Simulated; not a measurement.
**Point defect O on the P site (O_P) in zinc-blende InP**

Calculation: PBE, PAW (plane waves to 420 eV). Cell: 64 sites, 2×2×2 repeats of a cell of 8 atoms; final energies on a 2×2×2 shifted mesh. Site at the start: the P site. Charged cells carry a point-charge image correction with potential alignment at far atoms. Dielectric constants: PBE linear response of the host. Host gap at this level: 0.44 eV. Finite-size and sampling errors can reach tenths of an eV here. Levels are measured in PBE's own, too narrow, gap. Spin–orbit coupling is left out, which matters for these heavy elements. Each state is the lowest found from its start.

Formation energies E_f are given with the Fermi level at the valence-band maximum. Chemical conditions: In-rich (Δμ(P) = -0.49 eV, Δμ(O) = -2.59 eV, bounded by bixbyite In2O3; only phases computed here count, gases as isolated molecules at 0 K); P-rich (Δμ(P) = 0.00 eV, Δμ(O) = -2.69 eV, bounded by P2O5 (Pnma); only phases computed here count, gases as isolated molecules at 0 K). Reference phases: O: O2 molecule in a box, P: black phosphorus.

Charges with a result: +1, 0, −1. Others weren't obtained, and one of them could lie lower, also by skipping a charge.

| charge | moment (μB) | largest move off a lattice site (Å) | image correction with alignment (eV) | E_f, In-rich (eV) | E_f, P-rich (eV) |
|---|---|---|---|---|---|
| +1† | not spin-polarised | 0.18 | 0.01 | – | – |
| 0† | 1.0 | 0.23 | 0.00 | 1.48 | 2.06 |
| −1† | not spin-polarised | 0.27 | 0.15 | – | – |

† Not settled in this cell, so no level is given and the neutral defect's E_f is only a rough figure: charge +1: a level filled in part; charge 0: a level filled in part, level within 0.1 eV of a band edge or past it; charge −1: level within 0.1 eV of a band edge or past it.

Only one start was run for each charge, so a lower state may have been missed.
